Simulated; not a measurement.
A calculation on AlB2-type AlB₂ returned lattice constant a 2.992 Å, lattice parameter c 3.269 Å, cohesive energy 5.33 eV/atom.

For reference: lattice constant a 3.006 Å (measured, 300 K, not corrected to a static lattice, Al-deficient sample, Al0.89B2; as tabulated in Loa et al. (2002), arXiv:cond-mat/0206051); lattice parameter c 3.255 Å (measured, 300 K, not corrected to a static lattice, Al-deficient sample, Al0.89B2; as tabulated in Loa et al. (2002), arXiv:cond-mat/0206051).

Q: Which level of theory produced these numbers?
A. B3LYP (VWN-RPA form)
B. PBEsol
C. Hartree–Fock
D. PBE0

A: D, PBE0

The others give: PBEsol 2.997 Å, 3.266 Å, 5.79 eV/atom; B3LYP (VWN-RPA form) 2.999 Å, 3.307 Å, 4.59 eV/atom; Hartree–Fock 3.016 Å, 3.318 Å, 3.32 eV/atom.

Unless a cell is named, each level is at its own relaxed cell (B3LYP (VWN-RPA form) 8.59, Hartree–Fock 8.71, PBE0 8.45, PBEsol 8.47 Å³/atom).

The program's density-functional and Hartree–Fock values are scalar-relativistic unless marked +SOC, with PAW data made under PBE.
